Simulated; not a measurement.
Base system: AgBr in the rock salt structure (space group Fm-3m, No. 225; a = 5.784 Å).

It is then changed as follows: cell and atoms relaxed at a pressure of 5 GPa.

All numbers come from r2SCAN (PAW, scalar-relativistic without spin-orbit coupling).

Base, band edges from the VBM (valence, conduction): X -2.21, 2.24; W -1.40, 4.29; L 0.00, 4.34; Γ -1.91, 1.29; K -1.15, 3.56; U -1.15, 3.56 eV.

Task: Give the band edges at the high-symmetry points of the new zone, measured from its valence-band maximum.

Result: 
```csv
point,valence edge (eV),conduction edge (eV)
Γ,-2.25,1.31
X,-2.45,2.04
U,-1.36,3.48
K,-1.36,3.48
L,0.00,4.10
W,-1.66,4.41
```

The gap is 1.31 eV, indirect, L → Γ.

Load acts through the strain it causes; cell and atoms are relaxed under it. Whether these cells are dynamically stable was not tested. Competing high-pressure phases were not computed.
